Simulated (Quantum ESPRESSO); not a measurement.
**Short convergence ladders for a (001) slab of SnS2 (cut from a parent of space group no. 164; 3 atoms in the cell)**

```
SnS2
1.0
    3.63175     0.00000     0.00000
   -1.81587     3.14519     0.00000
    0.00000     0.00000    16.93521
Sn S
1 2
Cartesian
  0.00000   0.00000   8.46760
  0.00000   2.09679   9.93521
  1.81588   1.04839   7.00000
```

Base method: PBE, GBRV 1.5 ultrasoft (PBE) pseudopotentials (plane waves; Quantum ESPRESSO).

Base settings: ecutwfc = 40 Ry; ecutrho = 200 Ry; occupations = smearing; smearing = fermi-dirac; degauss = 0.0036749 Ry; mixing_mode = local-TF; potentials = {Sn: sn_pbe_v1.4.uspp.F.UPF, S: s_pbe_v1.4.uspp.F.UPF}; K_POINTS = automatic 4 4 1 0 0 0; conv_thr = 1e-11 Ry; mixing_beta = 0.5.

The count of work is k-points × plane waves × bands × iterations; it is no time. Core times come from one kind of shared machine, to one figure; runs under 30 s give none.

**The k-point mesh**

Only quantities that move along the ladder and can be compared are tabulated.

| K_POINTS | free energy less the last step's (meV/atom) | largest difference of a force vector from the last step's (eV/Å) | count of work / last | core time / last (rough) |
|---|---|---|---|---|
| automatic 2 2 1 0 0 0 | 578.26 | 0.286 | 0.038 | – |
| automatic 3 3 1 0 0 0 | 112.86 | 0.138 | 0.064 | – |
| automatic 4 4 1 0 0 0 | 26.28 | 0.038 | 0.086 | – |
| automatic 5 5 1 0 0 0 | 7.14 | 0.016 | 0.10 | – |
| automatic 6 6 1 0 0 0 | 2.15 | 0.006 | 0.15 | – |
| automatic 7 7 1 0 0 0 | 0.69 | 0.002 | 0.17 | – |
| automatic 8 8 1 0 0 0 | 0.23 | 0.001 | 0.23 | 0.4 |
| automatic 9 9 1 0 0 0 | 0.08 | 0.000 | 0.26 | 0.4 |
| automatic 10 10 1 0 0 0 | 0.03 | 0.000 | 0.30 | 0.4 |
| automatic 12 12 1 0 0 0 | 0.01 | 0.000 | 0.41 | 0.5 |
| automatic 14 14 1 0 0 0 | 0.00 | 0.000 | 0.52 | 0.6 |
| automatic 17 17 1 0 0 0 | 0.00 | 0.000 | 0.71 | 0.7 |
| automatic 20 20 1 0 0 0 | 0.00 | 0.000 | 1.0 | 1 |

Coarsest K_POINTS that holds the forces within 0.01 eV/Å of the last step, with all finer ones: automatic 6 6 1 0 0 0, at 0.15 of the last step's count of work; the step before is off by 0.016 eV/Å.

Coarsest K_POINTS that holds the free energy within 5 meV/atom of the last step, with all finer ones: automatic 6 6 1 0 0 0, at 0.15 of the last step's count of work; the step before is off by 7.1 meV/atom.

**The depth of the slab**

Surface energy = (E_slab − N e_bulk)/2A, with e_bulk from the bulk crystal on its finest mesh (429 k-points). The slabs keep the 4 4 1 mesh, which leaves the 3-atom slab 26.28 meV/atom above its finest mesh; this offset does not cancel against the bulk and adds up with N. The steady rise of the surface energy below is this mesh artefact, not an effect of depth, and none of the values is a converged surface energy. The bulk cell stands at 4.6 GPa at this level, so the slab is strained in the plane.

The mesh stays at the base's, so the ladder's end is converged at best in this setting alone.

Only quantities that move along the ladder and can be compared are tabulated.

| atoms | unrelaxed surface energy (J/m²) | gap on the mesh (eV) | count of work / last | core time / last (rough) |
|---|---|---|---|---|
| 3 | 0.023 | 1.695 | 0.062 | – |
| 6 | 0.074 | 1.621 | 0.16 | 0.2 |
| 9 | 0.127 | 1.616 | 0.34 | 0.4 |
| 12 | 0.180 | 1.591 | 0.57 | 0.6 |
| 15 | 0.232 | 1.584 | 1.0 | 1 |

Smallest size that holds the unrelaxed surface energy within 0.02 J/m²: not settled: the last two steps still differ by 0.052 J/m², the drift that each added layer brings from the unlike meshes of slab and bulk. A finer slab mesh is needed; more layers will not remove it.

Smallest size that holds the gap on the mesh within 0.1 eV of the last step, with all finer ones: 6, at 0.16 of the last step's count of work and about 0.2 of the last step's time; the step before is off by 0.11 eV.

On the base run: the starting cell has typed, rounded lattice constants, without a prior relaxation at this level. The slab is cut from that crystal, and its faces are unrelaxed. Its lattice was rescaled by up to half a per cent. Spin polarisation is off, though cut faces can carry moments; a gap of a slab can lie between surface states. Another mesh or the band path of this cell gives a smaller gap, so this value is not converged in the mesh.
